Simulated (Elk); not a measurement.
A working Elk input for Re (P6_3/mmc, 2 atoms in the cell) (DFT, PBE, all-electron FP-LAPW, Elk's shipped species files, LAPW+lo basis):

```
tasks
  0

xctype
  20

rgkmax
  7.5

gmaxvr
  14.0

nxoapwlo
  1

rmtscf
  0.87

stype
  1

swidth
  0.00367493

maxscl
  100

avec
    5.2257355796   -0.0000000785    0.0000000000
   -2.6128677218    4.5256198046    0.0000000000
    0.0000000000    0.0000000000    8.4538409966

sppath
  './'

atoms
  1
  'Re.in'
  2
  0.3333333333  0.6666666667  0.2500000000    0.0 0.0 0.0
  0.6666666667  0.3333333333  0.7500000000    0.0 0.0 0.0

ngridk
  10 10 6
```

The run converged in 16 iterations: total energy -909846.5363 eV; Fermi level (on the code's own zero) 15.39 eV. Each of these slips is then made, one at a time, and run in a fresh directory that holds only the input and species files:

(1)
```diff
-rmtscf
-  0.87
-
-    5.2257355796   -0.0000000785    0.0000000000
-   -2.6128677218    4.5256198046    0.0000000000
-    0.0000000000    0.0000000000    8.4538409966
+    2.7653406043   -0.0000005725    0.0000000000
+   -1.3826698064    2.3948554997    0.0000000000
+    0.0000000000    0.0000000000    4.4735807802
```

(2)
```diff
-  0
+  1
```

Question: Predict the outcome of each change.

Answer: 
(1) Cell lengths in the wrong unit (bohr against Å). The run converged in 19 iterations without an error, but for a far too strongly compressed crystal, so its result is meaningless. The program shrank the spheres to fit and only warned, among other things, of an incorrect total charge density and of linearisation energies that it could not find.

(2) A restart of the self-consistent run (task 1) without a saved density. The program stopped before any SCF iteration, with the message: Error(readstate): error opening STATE.OUT.

The starting cell comes from a database of computed structures (which also holds hypothetical and non-ambient phases and stackings), without a prior relaxation at this level. Spin polarisation is off. Values depend on the basis (sphere radii, cutoffs, local orbitals), which need not be converged.

Left out of this page: 2 runs of the series with a known weakness of the program; 1 run of the series outside the window shown, repeating another row's setting, or not comparable.
